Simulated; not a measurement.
The reference is SnS$_{2}$ in the CdI2 type structure (space group P-3m1, No. 164; layered, stacked along the Cartesian z axis).

```yaml
crystal:
  lattice:
    - [3.66087, 0.00000, 0.00000]
    - [-1.83044, 3.17041, 0.00000]
    - [0.00000, 0.00000, 5.96417]
  atoms:
    - { symbol: Sn, position: [0.00000, 0.00000, 0.00000] }
    - { symbol: S, position: [0.33333, 0.66667, 0.24555] }
    - { symbol: S, position: [0.66667, 0.33333, 0.75445] }
```

Cartesian axes are those of the cell as printed.

All numbers come from r2SCAN+rVV10 (plane waves to 500 eV, PAW, without spin-orbit coupling).

Before the change:

- Smallest direct gap = 2.23 eV

It is then changed as follows: the cell is stretched by 1.34 % along z with no lateral relaxation; the atoms relax in the strained cell.

Estimate the effect on the smallest direct gap.

The smallest direct gap falls by 0.014 eV to 2.21 eV.

What happens to the energy relative to the base?

The energy goes up by 0.3 meV/atom.

Predict the new largest internal atomic displacement.

The largest internal atomic displacement is 0.018 Å.

No phonon test of stability was made.

The program is a code for electronic structure.
